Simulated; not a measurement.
# A self-consistent single point of TiO₂ (P1, 6 atoms in the cell) with the unnamed code

Method of the run: HSE06, PAW files made with PBE (plane waves; the unnamed code).

Input as run:

Unnamed-code input:
```yaml
crystal:
  lattice:
    - [4.599840, 0.000000, 0.000000]
    - [0.000000, 4.599840, 0.000000]
    - [0.000000, 0.000000, 2.959210]
  atoms:
    - { symbol: Ti, position: [0.520410, 0.541938, -0.010546] }
    - { symbol: Ti, position: [0.002344, 0.003486, 0.510067] }
    - { symbol: O, position: [0.698055, 0.683329, 0.501013] }
    - { symbol: O, position: [0.290699, 0.286020, 0.460860] }
    - { symbol: O, position: [0.809252, 0.174893, 0.033710] }
    - { symbol: O, position: [0.179240, 0.810334, 0.004896] }
basis:
  ecutwfc: 420.0 eV
kpoints:
  mp_grid: { grid: [3, 3, 5] }
hamiltonian:
  xc: hse06
  pseudopotentials: { paw: { folder: ./paw }, kind: paw }
scf:
  occupations: { method: fixed }
output:
  forces: true
  eigenvalues: true
  stress: true
```

Output, abridged:

```
WARN output.stress: scf.convergence.dr2_threshold = 1e-7 eV (the SCF's general default) is looser than the 6e-10 eV advised for a printed stress (1e-10 eV for …
WARN output.stress: scf.exx.energy_threshold = 1e-6 eV is looser than the 6e-8 eV advised for a stress under a hybrid functional (1e-8 eV for each atom of the …
Pseudopotentials: kind: paw
Pseudopotential: Ti, paw, valence charge 12
Pseudopotential: O, paw, valence charge 6
davidson cushion auto → on  (no smearing: the cushion is to keep the highest requested band from converging to the state above it …
Crystal: 6 atoms, lattice volume = 62.613 Å³
Basis set: ecut = 420 eV, 1217 PW (Γ), exchange–correlation on 64×64×40 points (8 copies of the dense FFT grid, shifted against one another)
Bands: 30, of which v1, the nominal top of the filled ones, is band 24 counted from 1 (23 counted from 0)
Symmetry: 1 space group operations
Space group: P1 (ITA 1), of the structure as read, at distance tolerance 4.0e-5 Å
k-points: 23 of 45 (time reversal used)
PAW frozen core: Ti, regenerated for the run's functional, and the local potential with it
PAW frozen core: O, regenerated for the run's functional, and the local potential with it
Initial density: superposition of atomic densities (chi_scale 0.1, normalization cell, long waves kept (reshape's long-wave potential 0.01 eV rms))
Initial wavefunctions: pseudopotential atomic-orbital guess
Eigensolver: davidson
Functional: x = pbe(κ = 0.804, μ = 0.2195149727645171), c = pbe(β = 0.06672455060314922), warm-up for x = pbe(κ = 0.804, μ = 0.2195149727645171) + 0.25 (exact − pbe) at short range (hse, ω = 0.20786987370883472 Å⁻¹), c = pbe(β = [...]
   [... inner SCF lines left out ...]
SCF 1 stopped early in 9 iterations: F = -7276.452620 eV  dr2 = 2.78e-5
Functional: x = pbe(κ = 0.804, μ = 0.2195149727645171) + 0.25 (exact − pbe) at short range (hse, ω = 0.20786987370883472 Å⁻¹), c = pbe(β = 0.06672455060314922); HSE06 as pw.x's `hse` composes it (authors' and Libxc's form: `xc: wpbeh`)
Exchange kernel: α = 0.2500, screened, ω = 0.2079 Å⁻¹, Wigner–Seitz truncation, v(0) = 1018.2483 eV·Å³, q-mesh 3×3×5, nearest image of the exchange supercell L = 13.80 Å, pair-density grid 24×24×15, without the augmentation charges, whose exchange [...]
SCF 2 stopped early in 8 iterations: F = -7274.932616 eV  dr2 = 9.38e-6
hybrid outer 1: dexx = +5.362e-2 eV, tail = 1.55e-4 eV
Exchange kernel: α = 0.2500, screened, ω = 0.2079 Å⁻¹, Wigner–Seitz truncation, v(0) = 1018.2483 eV·Å³, q-mesh 3×3×5, nearest image of the exchange supercell L = 13.80 Å, pair-density grid 24×24×15, without the augmentation charges, whose exchange [...]
SCF 3 converged in 6 iterations: F = -7274.931645 eV  dr2 = 4.70e-9
hybrid outer 2: dexx = +4.373e-6 eV, tail = 6.87e-8 eV, Δε = 4.23e-3 eV (about 9.77e-5 eV left of the loop's levels), ΔF = 2.58e-2 eV/Å (tail 2.68e-3)
Exchange kernel: α = 0.2500, screened, ω = 0.2079 Å⁻¹, Wigner–Seitz truncation, v(0) = 1018.2483 eV·Å³, q-mesh 3×3×5, nearest image of the exchange supercell L = 13.80 Å, pair-density grid 24×24×15, without the augmentation charges, whose exchange [...]
SCF 4 converged in 2 iterations: F = -7274.931645 eV  dr2 = 9.02e-10
hybrid outer 3: dexx = +5.894e-9 eV, tail = 2.29e-9 eV, Δε = 3.11e-4 eV (about 6.03e-5 eV left of the loop's levels), ΔF = 2.09e-4 eV/Å (tail 5.11e-4)
hybrid SCF converged: 3 outer / 16 inner (+9 warm-up), last move |dexx| = 5.89e-9 eV, tail = 2.29e-9 eV
Stability not checked (fock_operator)
Free energy (F): -7274.931645 eV
Frozen-core exchange: fock
Harris-Foulkes:  -7274.931645 eV  (|F-HF|=4.91e-11)
Internal energy: -7274.931645 eV  (E = F + TS)
E sigma→0 (E₀):  -7274.931645 eV
Fermi energy:    8.542063 eV
--- Per-component energies (eV) ---
  E_band       = -510.799827
  E_kinetic    = 1238.145583
  E_local      = -3231.481306  (includes V_loc(G=0)·N_el)
  E_nonlocal   = 313.792461
  E_hartree    = 1221.463235
  E_xc         = -418.772227
  E_vxc        = -525.555948  (∫ρ·V_xc dr)
  E_exx        = -157.240709  (= α·E_x^exact, valence–valence)
  E_paw        = -2673.763289  (= ΣΔE_a)
  E_vpaw       = -434.148000  (= ΣTr[D̂ρ^β])
  E_aug_tail   = 0.002875  (compensation charges beyond the density's cutoff)
  E_ewald      = -3566.627746
  E_core_change = -0.450515  (= ΣΔE_core)
  E_smearing   = -0.000000  (= −TS)
  E_closure    = -0.000006  (closes the sum)
  Σ components = -7274.931645   (vs F -7274.931645, Δ=0.00e0)
--- Forces (eV/Å), atoms counted from 1 ---
  atom   1  Ti    -3.20546143    -3.43328858     0.90010391
  atom   2  Ti     1.31846404     2.36317793     0.10397172
  atom   3  O      0.10705028     0.21589319    -0.48644510
  atom   4  O      1.44124260     1.74390234     0.70388554
  atom   5  O     -1.82825336     1.41531337    -1.28112417
  atom   6  O      2.16688447    -2.30500127     0.05960866
  max |Σ_I F_I| component: 7.34e-5 eV/Å
--- Stress (GPa, compression-positive) ---
        1.321872       0.890429       1.713709
        0.890428      -0.625880      -1.525613
        1.713709      -1.525613      10.540017
  P = ⅓ Tr σ = 3.7453 GPa (37.453 kbar)
  The stress holds the Pulay correction. Without it, at fixed plane waves, as pw.x and ABINIT print it: P = 3.4204 GPa
--- Band table (eV; the first three rows and the last of 23) ---
  k-point 0: bands = ["-53.4821", "-52.4961", "-28.1289", "-27.9926", "-27.9778", "-27.2016", "-27.1438", "-26.9851", "-12.2822", "-11.0630", "-9.6087", "-9.3798", "1.4296", "2.1848", "2.6327", "2.8314", "3.6759", "5.0816", "5.3369", "6.3379", [...]
  k-point 1: bands = ["-53.4663", "-52.4799", "-28.2230", "-28.0549", "-27.9606", "-27.2186", "-27.1337", "-27.1283", "-11.9574", "-10.8010", "-9.8499", "-9.3857", "2.0249", "2.4997", "2.8272", "3.0763", "3.6636", "5.0361", "5.5694", "5.7558", [...]
  k-point 2: bands = ["-53.4405", "-52.4534", "-28.5058", "-28.0130", "-27.9332", "-27.5148", "-27.1119", "-27.0808", "-11.5423", "-10.4629", "-10.0531", "-9.3665", "2.5519", "3.0425", "3.4884", "3.7971", "3.9227", "4.5180", "4.6764", "5.6186", [...]
  k-point 22: bands = ["-53.4662", "-52.4799", "-28.2235", "-28.0570", "-27.9608", "-27.2201", "-27.1349", "-27.1294", "-11.8045", "-10.7186", "-10.0655", "-9.4659", "2.0503", "2.4382", "3.0586", "3.2915", "4.1234", "4.9594", "5.6416", "5.8855", [...]
```

The run converged, with 25 iterations in all over 4 SCF loops.

The starting cell comes from a database of computed structures (which also holds hypothetical and non-ambient phases and stackings), without a prior relaxation at this level. Its atoms were displaced at random from the sites of space group no. 136. The pressure of about 4 GPa is that of the displaced atoms in this cell, and doesn't tell how far the cell is from the equilibrium volume of the undisplaced crystal. Forces in this geometry exceed 1 eV/Å. The unnamed code's pressure includes its estimate of the finite-basis (Pulay) stress.

Cost on one core of a shared machine: roughly 90 s.
